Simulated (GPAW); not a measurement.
Worked example: self-consistent single point of Bi (R-3m, 2 atoms in the cell) in GPAW.

Level of theory: GPAW with PBE, real-space grid, GPAW PAW datasets PBE (gpaw-data 1.0.1).

The change in words: lattice scaled by 1.015. Reference geometry:
```
CELL_PARAMETERS angstrom
      4.12541    -2.25293     0.00000
      4.12541     2.25293     0.00000
      2.89506     0.00000     3.70315
ATOMIC_POSITIONS crystal
  Bi 0.23400 0.23400 0.23400
  Bi 0.76600 0.76600 0.76600
```

Reference input (self-consistent single point, DFT PBE, real-space grid, GPAW PAW datasets PBE (gpaw-data 1.0.1)): mode = fd; h = 0.18 Å; xc = PBE; kpts = 5 5 5; mesh shift (steps) = 0 0 0; occupations.name = methfessel-paxton; occupations.width = 0.1 eV; occupations.order = 1; nbands = -8; convergence.density = 1e-05 e/electron; convergence.energy = 1e-05 eV/electron; symmetry.symmorphic = false. This run's input differs from it in these lines:

```diff
@@ -4,7 +4,7 @@
 atoms = Atoms(['Bi', 'Bi'],
-              cell=[[4.125411, -2.252932, 0.000000],
-                    [4.125411, 2.252932, 0.000000],
-                    [2.895060, 0.000000, 3.703154]],
-              positions=[[2.608136, 0.000000, 0.866538],
-                         [8.537746, -0.000000, 2.836616]],
+              cell=[[4.187292, -2.286726, 0.000000],
+                    [4.187292, 2.286726, 0.000000],
+                    [2.938486, 0.000000, 3.758701]],
+              positions=[[2.647258, -0.000000, 0.879536],
+                         [8.665812, -0.000000, 2.879165]],
               pbc=True)
```

Log, with long lists cut:

```
     iter     time        total  log10-change:
                         energy   eigst   dens
iter:   1 --:--:--    -9.369155
iter:   2 --:--:--    -9.434637   -0.87  -1.77
iter:   3 --:--:--    -9.441798   -1.79  -1.76
iter:   4 --:--:--    -9.452047   -2.44  -1.77
iter:   5 --:--:--    -9.469161   -2.13  -1.91
iter:   6 --:--:--    -9.485061   -2.44  -2.24
iter:   7 --:--:--    -9.464640   -2.39  -1.96
iter:   8 --:--:--    -9.464601   -3.78  -2.60
iter:   9 --:--:--    -9.464368c  -3.81  -2.66
iter:  10 --:--:--    -9.464024   -4.09  -2.95
iter:  11 --:--:--    -9.464124   -4.45  -3.00
iter:  12 --:--:--    -9.464422   -3.92  -2.87
   [... lines left out ...]
iter:  14 --:--:--    -9.464202c  -4.61  -3.02
iter:  15 --:--:--    -9.464248c  -5.77  -3.09
iter:  16 --:--:--    -9.464228c  -6.00  -3.13
iter:  17 --:--:--    -9.464262c  -4.70  -3.09
   [... 6 lines left out ...]
iter:  24 --:--:--    -9.464246c  -6.84  -4.05
iter:  25 --:--:--    -9.464246c  -7.15  -4.11
iter:  26 --:--:--    -9.464247c  -7.34  -4.17
iter:  27 --:--:--    -9.464247c  -7.29  -4.24
iter:  28 --:--:--    -9.464247c  -7.74c -4.54
iter:  29 --:--:--    -9.464247c  -8.19c -4.60
iter:  30 --:--:--    -9.464247c  -8.26c -4.70
iter:  31 --:--:--    -9.464247c  -8.06c -4.77
iter:  32 --:--:--    -9.464247c  -9.20c -5.14c
Converged after 32 iterations.

Dipole moment: (2.238879, 0.000000, 0.743854) |e|*Ang

Energy contributions relative to reference atoms: (reference = -1169696.765905)

Kinetic:        +32.471887
Potential:      -30.378708
External:        +0.000000
XC:              -8.636912
Entropy (-ST):   +0.000589
Local:           -2.920907
SIC:             +0.000000
--------------------------
Free energy:     -9.464051
Extrapolated:    -9.464247

Showing only first 2 kpts
 Kpt  Band  Eigenvalues  Occupancy
  0    13      4.63931    2.00000
  0    14      4.63939    2.00000
  0    15      8.29068   -0.00000
  0    16      8.74455    0.00000

  1    13      5.04792    2.00000
  1    14      5.07862    2.00000
  1    15      6.39793   -0.00000
  1    16      6.65530   -0.00000

Fermi level: 5.91351

Gap: 0.281 eV
Transition (v -> c):
  (s=0, k=13, n=14, [0.40, 0.20, 0.20]) -> (s=0, k=9, n=15, [0.40, 0.00, 0.00])
Direct/indirect transitions are different
Direct gap: 0.473 eV
Transition at: (s=0, k=13, n=14, [0.40, 0.20, 0.20])
Energy (eV): -9.464247

Forces in eV/Ang:
  0 Bi   -0.05400   -0.00000   -0.01794
  1 Bi    0.05400    0.00000    0.01794
```

The run converged in 32 iterations. Against the reference run the free energy goes down by 19.9 meV/atom and the largest force goes from 0.165 to 0.057 eV/Å.

The starting cell has typed, rounded lattice constants, without a prior relaxation at this level. Its lattice was rescaled by a random factor within 2.5 % of one. For this run, on top of that: lattice scaled by 1.015. Spin-orbit coupling is off. The log's line on a gap gives a spacing of levels on this mesh, which the program prints for metals too.

Cost on one core of a shared machine: roughly 50 s.
